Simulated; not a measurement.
Consider Au in the fcc (Cu type) structure (space group Fm-3m, No. 225; relaxed with 0.1 eV smearing).

```yaml
crystal:
  lattice:
    - [0.00000, 2.07894, 2.07894]
    - [2.07894, 0.00000, 2.07894]
    - [2.07894, 2.07894, 0.00000]
  atoms:
    - { symbol: Au, position: [0.00000, 0.00000, 0.00000] }
```

Cartesian axes are those of the cell as printed.

All numbers come from Kohn–Sham DFT with the PBE functional, run with PAW and 420 eV plane waves, spin-orbit coupling left out.

For the base:

The shortest interatomic distance comes out as 2.940 Å and the pressure is 0.0 GPa.

It is then changed as follows: the cell is stretched by 0.50 % along z with no lateral relaxation, atoms relaxed at fixed cell.

Task: How does this affect the shortest interatomic distance?

Result: The shortest interatomic distance is still 2.940 Å.

Task: Estimate the effect on the pressure.

Result: The pressure (mean of the normal stresses, compression positive) goes from zero to -0.7 GPa.

The cells carry an imposed strain or load. No phonon test of stability was made.
